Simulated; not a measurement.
Start from AlP in the zinc blende structure (space group F-43m, No. 216; a = 5.4785 Å).

Level of theory: Kohn–Sham DFT with the r2SCAN functional, run with PAW and 500 eV plane waves, no SOC.

Base values:

The lattice parameter a is 5.479 Å and the electron mass comes out as 0.76 mₑ along k, 0.25 mₑ across (at X).

Modification: In takes the place of Al on all its sites; the structure is relaxed again.

Q: What happens to the lattice parameter a?

A: The lattice parameter a rises by 0.4287 Å (5.479 Å → 5.907 Å).

Q: How does this affect the electron mass?

A: The electron mass changes from 0.76 mₑ along k, 0.25 mₑ across (at X) to 0.074 mₑ (at Γ).

The levels and masses belong to the bands next to the band gap. Masses are band curvatures over ±0.01 Å⁻¹ around the edge. Along k means along the line from Γ to the band edge. Whether these cells are dynamically stable was not tested.
